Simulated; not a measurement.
# Computed paths: Ag-vacancy pair in hcp Ru, neutral cell

Defect: Ag-vacancy pair (Ag on one host Ru site, one Ru site vacant) in hcp Ru, neutral cell. Method: PBE, PAW (plane waves to 420 eV).

Cell of 36 host sites held at the relaxed PBE lattice; a 2×2×2 k-point mesh shifted by half a step along c; Fermi-Dirac width 0.10 eV, spin-restricted; finite-size errors left in. Static, classical nuclei. Forms of the defect that were not tried may lie lower.

Barriers: single points on a 4×4×4 k-point mesh shifted by half a step along c at the bands' geometries.

```csv
Route,Start site over the lowest site run (eV),Hop (Å),Forward barrier (eV),Backward barrier (eV),Neighbours at the start,Neighbours at the saddle,Saddle order,"Forward, on the band's own sampling (eV)"
the Ag atom itself jumps into the vacancy (Ag-vacancy distance between ideal sites 2.66 Å throughout),0.00,2.42,1.27,1.27,"2 Ru at 2.68, 2 Ru at 2.72, Ru at 2.74, 2 Ru at 2.76, 2 Ru at 2.80, 2 Ru at 2.82 Å","4 Ru at 2.54, 4 Ru at 3.04, 2 Ru at 3.29 Å","not checked, on a symmetry element",1.25
the Ag atom itself jumps into the vacancy (Ag-vacancy distance between ideal sites 2.72 Å throughout),0.14,2.52,1.19,1.19,"2 Ru at 2.69, 2 Ru at 2.72, 3 Ru at 2.74, Ru at 2.76, Ru at 2.79, Ru at 2.80, Ru at 2.88 Å","Ru at 2.50, 2 Ru at 2.53, Ru at 2.67, 4 Ru at 2.90 Å","not checked, on a symmetry element",1.19
```

Paths come from climbing-image nudged elastic band runs. Of the routes that converged and passed our checks, the lowest saddle point lies 1.27 eV above the lowest of the sites run (the Ag atom itself jumps into the vacancy (Ag-vacancy distance between ideal sites 2.66 Å throughout)); other sites, such as split forms, and other routes may lie lower. A band can be held on a symmetry element, so unchecked saddle points there may be too high.
